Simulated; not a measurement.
## What uniaxial strain ε_zz = −1.00 % does to HfO2

The parent structure is HfO2 in the fluorite structure (space group Fm-3m, No. 225; a = 5.0010 Å). Axes: x, y, z lie along the cube axes.

Perturbation: the cell is compressed by 1.00 % along z with no lateral relaxation; the atoms relax in the strained cell.

The values are results of LDA (plane waves to 420 eV, PAW, no spin-orbit coupling), not measurements. Γ-centred 11×11×11 mesh, Fermi–Dirac width 0.05 eV.

| quantity | base | changed | shift |
|---|---|---|---|
| volume per atom | 10.42 Å³ | 10.32 Å³ | -0.10 Å³ |
| space group | Fm-3m (No. 225) | I4/mmm (No. 139) | – |
| energy relative to the base (free energy F) | 0 meV/atom | +1.9 meV/atom | +1.9 meV/atom |
| band gap | 3.66 eV | 3.61 eV | -0.056 eV |
| gap character | direct at X | indirect, M to X (3.606 eV; smallest direct gap 3.609 eV, at M) | – |
| electron mass | 1.1 mₑ along k, 0.68 mₑ across (at X) | 1.1 mₑ along k, 0.68 mₑ across (at X) | – |
| hole mass | 0.28 mₑ along k, 3.0 mₑ across (at X) | 0.28 mₑ along k, 2.8 mₑ across (at M) | – |
| stress (xx, yy, zz, yz, xz, xy; compression positive) | – | (1.25, 1.25, 6.20, 0.00, 0.00, 0.00) GPa | – |

Final structure:

```
CELL_PARAMETERS angstrom
      0.00000     2.50052     2.47551
      2.50052     0.00000     2.47551
      2.50052     2.50052     0.00000
ATOMIC_POSITIONS crystal
  Hf 0.00000 0.00000 0.00000
  O  0.25000 0.25000 0.25000
  O  0.75000 0.75000 0.75000
```

Spin-orbit coupling, missing from the scalar runs, can matter with Hf. Effective masses come from finite differences of ±0.01 Å⁻¹. Along k means along the line from Γ to the band edge. Whether these cells are dynamically stable was not tested. This is not the structure that HfO2 has at room temperature and ambient pressure. Labels are those of the standard path for the cell's own space group.

The program is a code for electronic structure.
